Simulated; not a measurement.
Bi_N in metastable zinc-blende GaN: one set of geometries, relaxed with PBE, evaluated (PAW, plane waves to 420 eV, 500 eV under r2SCAN) with PBE, r2SCAN.

Details: 64-site cell; 2×2×2 shifted k-points; start: the N site; charged states image-corrected; no spin–orbit coupling; finite-size errors of tenths of an eV.

```
quantity                                                                      PBE  r2SCAN
---------------------------------------------------------------------------  ----  ------
host gap (eV)                                                                1.54    1.94
ε(+1/0) above the VBM (eV)                                                   0.75    0.83
largest moment on one atom at charge +1 (μB)                                 0.11    0.12
neutral formation energy against rhombohedral Bi, N2 molecule in a box (eV)  7.34    7.12
```

PBE narrows the gap by 0.40 eV against r2SCAN, the highest level run, and puts the +1/0 level slightly closer to the valence-band maximum.

The program is a first-principles code.
